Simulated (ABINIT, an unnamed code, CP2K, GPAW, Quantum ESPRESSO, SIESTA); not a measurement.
**Code comparison for CaCo2Ge2 (I4/mmm, 5 atoms in the cell)**

Self-consistent single point.

```
CELL_PARAMETERS angstrom
     -2.00458     2.00458     5.22806
      2.00458    -2.00458     5.22806
      2.00458     2.00458    -5.22806
ATOMIC_POSITIONS crystal
  Ca 0.00000 0.00000 0.00000
  Co 0.25000 0.75000 0.50000
  Co 0.75000 0.25000 0.50000
  Ge 0.36710 0.36710 0.00000
  Ge 0.63290 0.63290 0.00000
```

All programs got the same cell, k-point mesh and kind of occupations (in the unnamed code's words: kpoints.mp_grid.grid = 7 7 7; scf.occupations.method = fermi_dirac; scf.occupations.width = 0.0037 Ry); potentials, basis and cutoffs are each program's usual ones.

```json
[
 {"code": "CP2K", "model": "LDA (Pade form), GPW, DZVP-MOLOPT-SR-GTH basis, GTH-PADE potentials (GTH_POTENTIALS)", "pressure (GPa)": "-10.44", "largest force (eV/Å)": "0.535", "k-points": "172", "cutoff": "grid 600 Ry"},
 {"code": "GPAW", "model": "LDA (Perdew-Wang 92), GPAW PAW datasets LDA (gpaw-data 1.0.1)", "pressure (GPa)": "-10.36", "largest force (eV/Å)": "0.438", "k-points": "40", "cutoff": "800 eV"},
 {"code": "SIESTA", "model": "LDA PW92, numerical atomic orbitals DZP, PseudoDojo LDA standard norm-conserving potentials (rewritten from UPF to PSML)", "pressure (GPa)": "-5.51", "largest force (eV/Å)": "0.810", "k-points": "172", "cutoff": "grid 400 Ry"},
 {"code": "unnamed code", "model": "LDA (PW92), PAW files made with PBE", "pressure (GPa)": "-10.92", "largest force (eV/Å)": "0.479", "k-points": "40", "cutoff": "30.9 Ry"},
 {"code": "Quantum ESPRESSO", "model": "LDA (PZ), PSlibrary ultrasoft (LDA) pseudopotentials", "pressure (GPa)": "-10.09", "largest force (eV/Å)": "0.337", "k-points": "40", "cutoff": "55 Ry"},
 {"code": "ABINIT", "model": "LDA (PW92), PAW (JTH v2.0 LDA PAW)", "pressure (GPa)": "-10.74", "largest force (eV/Å)": "0.449", "k-points": "40", "cutoff": "30 Ha"}
]
```

The spread over the programs that give each value: pressure within 5.41 GPa; largest force within 0.473 eV/Å.

The starting cell comes from a database of computed structures (which also holds hypothetical and non-ambient phases and stackings), without a prior relaxation at this level. Its lattice was rescaled by a random factor within 2.5 % of one. On the unnamed code's run: Spin polarisation is off. In the base run, with a pressure of about -11 GPa the cell is away from its equilibrium volume at this level.

Q: Why do the programs differ, and what cannot be compared?

A: Differences of this kind can come from the potentials, where these differ, and from what each basis and cutoff leave unconverged. The valence holds different numbers of electrons (CP2K 52, GPAW 36, SIESTA 72, the unnamed code 72, Quantum ESPRESSO 36, ABINIT 72). The zero of total energies and Fermi levels follows the potentials and each program's conventions, so they are not compared here. CP2K and SIESTA use small atom-centred bases, whose incompleteness enters pressures, forces and empty levels differently from a plane-wave cutoff. The unnamed code's pressure is given at a fixed set of plane waves, as the other plane-wave codes print theirs; with its correction for the finite basis it is -10.87 GPa. The unnamed code's smearing width was typed in Ry to four decimals, so it matches the others to a few per cent. The same LDA comes in different parametrisations, which differ slightly. The programs reduce the same mesh by symmetry to different extents, which changes the work and not the result. In the pressure, SIESTA (by 5.04) lies more than 1 GPa from the median of the plane-wave programs. In the force vectors, CP2K (by 0.092), SIESTA (by 0.367) and Quantum ESPRESSO lie more than 0.08 eV/Å from the median of the plane-wave programs.

Left out of this page: Elk and FLEUR (not drawn, or without a comparable value).

Keys are those of the unnamed code.
